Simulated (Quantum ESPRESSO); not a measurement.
## A series of runs on SrMg (Pmmn, 4 atoms in the cell)

```xyz
4
Lattice="4.1120 0.0000 0.0000 0.0000 6.0375 0.0000 0.0000 0.0000 6.0112" Properties=species:S:1:pos:R:3 pbc="T T T"
Sr     0.0000     0.0000     5.4355
Sr     2.0560     3.0187     0.5757
Mg     2.0560     0.0000     2.4905
Mg     0.0000     3.0187     3.5207
```

Base run A: PBEsol, GBRV 1.5 ultrasoft (PBESOL) pseudopotentials (Quantum ESPRESSO 7.5), self-consistent single point.

Its settings: ecutwfc = 40 Ry; ecutrho = 200 Ry; occupations = smearing; smearing = fermi-dirac; degauss = 0.0099958 Ry; potentials = {Sr: sr_pbesol_v1.uspp.F.UPF, Mg: mg_pbesol_v1.4.uspp.F.UPF}; K_POINTS = automatic 6 4 4 0 0 0; conv_thr = 1e-08 Ry; mixing_beta = 0.7.

The starting cell comes from a database of computed structures (which also holds hypothetical and non-ambient phases and stackings), without a prior relaxation at this level. Its lattice was rescaled by a random factor within 2.5 % of one.

ΔF is the free energy per atom less that of run A. 

The last column counts the k-points left after symmetry. Runs B and C have the coarsest mesh (3 × 2 × 2), too coarse for so small a metallic cell. Run A isn't converged to a few meV/atom either: shifting its mesh along one axis (run I) moves the free energy by 3.4 meV/atom. All differences here come from k-point sampling alone.

```tsv
run	K_POINTS	ΔF (meV/atom)	pressure (GPa)	largest force (eV/Å)	k-points
A	automatic 6 4 4 0 0 0	0.00	-0.36	0.047	36
B	automatic 3 2 2 0 0 0	76.9	-0.17	0.078	8
C	automatic 3 2 2 1 1 1	-40.7	-0.66	0.050	2
D	automatic 4 3 3 0 0 0	16.0	-0.25	0.028	12
E	automatic 4 3 3 1 1 1	-14.8	-0.33	0.088	8
F	automatic 5 3 3 0 0 0	3.2	-0.30	0.029	12
G	automatic 5 3 3 1 1 1	-6.7	-0.36	0.042	12
H	automatic 6 4 4 1 1 1	0.18	-0.34	0.025	12
I	automatic 6 4 4 0 0 1	-3.4	-0.37	0.049	24
```

Run F against A: The free energy rises by 3.2 meV/atom, the pressure goes from -0.36 to -0.30 GPa while the xx stress (positive for compression) goes from -0.23 to -0.57 GPa and the largest force goes from 0.047 to 0.029 eV/Å.

Run G against A: The free energy goes down by 6.7 meV/atom, the pressure stays at -0.36 GPa and the largest force goes from 0.047 to 0.042 eV/Å.
